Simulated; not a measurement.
A self-consistent single point of InCuS₂ (I-42d, 8 atoms in the cell) with the unnamed code.

Level of theory: LDA (PW92), PAW files made with PBE (plane waves; the unnamed code).

```
CELL_PARAMETERS angstrom
     -2.74805     2.74805     5.53861
      2.74805    -2.74805     5.53861
      2.74805     2.74805    -5.53861
ATOMIC_POSITIONS crystal
  In 0.50000 0.50000 0.00000
  In 0.25000 0.75000 0.50000
  Cu 0.75000 0.25000 0.50000
  Cu 0.00000 0.00000 0.00000
  S  0.87500 0.90380 0.52880
  S  0.09620 0.62500 0.97120
  S  0.37500 0.34620 0.47120
  S  0.65380 0.12500 0.02880
```

Reference input (self-consistent single point, DFT, PBE, plane waves, PAW files): kpoints.mp_grid.grid = 5 5 5; hamiltonian.xc = pbe; hamiltonian.pseudopotentials = {kind: paw} (an earlier, softer set of the program's PAW files); scf.occupations.method = gaussian; scf.occupations.width = 0.0147 Ry. This run's input differs from it in these lines:

Unnamed-code input:
```diff
@@ -18,3 +18,3 @@
 hamiltonian:
-  xc: pbe
+  xc: lda
   pseudopotentials: { paw: { folder: ./paw }, kind: paw }
```

Log, with long lists cut:

```
SCF iter   1: F=—  HF=-27508.592654 eV  |F-HF|=—  |Δ(HF+E_count)|=         —  Δρ=5.34e-2  dr2=2.91e0  ethr=3.10e-3  ⟨swp⟩=7.6  Hψ=3955  notcnv=0
all-band conjugate gradients solve this SCF's bands
preconditioner: auto → Resta (q_TF=auto, 2.451 Å⁻¹)
SCF iter   2: F=—  HF=-27508.184843 eV  |F-HF|=—  |Δ(HF+E_count)|=   4.08e-1  Δρ=1.67e-2  dr2=3.96e-1  ethr=3.10e-3  ⟨swp⟩=2.0  Hψ=1378  notcnv=0  defer=42
   [... lines left out ...]
SCF iter   7: F=—  HF=-27508.040770 eV  |F-HF|=—  |Δ(HF+E_count)|=   6.12e-5  Δρ=7.07e-5  dr2=6.35e-6  ethr=2.90e-8  ⟨swp⟩=2.0  Hψ=1684  notcnv=0  defer=61
SCF iter   8: F=—  HF=-27508.040771 eV  |F-HF|=—  |Δ(HF+E_count)|=   9.41e-7  Δρ=1.57e-5  dr2=4.10e-7  ethr=7.22e-9  ⟨swp⟩=2.0  Hψ=1540  notcnv=0  defer=61
SCF iter   9: F=—  HF=-27508.040771 eV  |F-HF|=—  |Δ(HF+E_count)|=   1.61e-7  Δρ=3.57e-6  dr2=2.16e-8  ethr=1.14e-10  ⟨swp⟩=12.2  Hψ=4685  notcnv=0
SCF iter  10: F=-27508.040771 eV  HF=-27508.040771 eV  |F-HF|=2.47e-10  |Δ(HF+E_count)|=   2.25e-9  Δρ=6.57e-7  dr2=9.66e-10  ethr=2.46e-11  ⟨swp⟩=4.1  Hψ=2998  notcnv=0
SCF 1 converged in 10 iterations: F = -27508.040771 eV  dr2 = 9.66e-10
Free energy (F): -27508.040771 eV
Internal energy: -27508.036448 eV  (E = F + TS)
E sigma→0 (E₀):  -27508.038610 eV
Entropy (-TS):   -0.004323 eV (-0.540 meV/atom)
Fermi energy:    8.013483 eV
--- Forces (eV/Å), atoms counted from 1 ---
  atom   1  In     0.00000000     0.00000000    -0.00000000
  atom   2  In     0.00000000    -0.00000000     0.00000000
  atom   3  Cu     0.00000000     0.00000000    -0.00000000
  atom   4  Cu     0.00000000    -0.00000000    -0.00000000
  atom   5  S      0.22626005     0.00000000     0.00000000
  atom   6  S      0.00000000    -0.22626005     0.00000000
  atom   7  S     -0.22626005     0.00000000     0.00000000
  atom   8  S      0.00000000     0.22626005     0.00000000
--- Stress (GPa, compression-positive) ---
       -2.727890      -0.000000       0.000000
       -0.000000      -2.727890      -0.000000
        0.000000       0.000000      -2.893810
  P = ⅓ Tr σ = -2.7832 GPa (-27.832 kbar)
  The stress holds the Pulay correction. Without it, at fixed plane waves, as pw.x and ABINIT print it: P = -2.8290 GPa
```

The run converged in 10 iterations. Against the reference run the pressure goes from 3.27 to -2.78 GPa and the largest force goes from 0.157 to 0.226 eV/Å.

The starting cell comes from a database of computed structures (which also holds hypothetical and non-ambient phases and stackings), without a prior relaxation at this level. Its lattice was rescaled by a random factor within 2.5 % of one. Spin polarisation is off. The unnamed code's pressure includes its estimate of the finite-basis (Pulay) stress. The run gives no clean gap (levels at the Fermi energy touch, overlap or are partly filled at this smearing), which alone does not show that the compound is a metal.
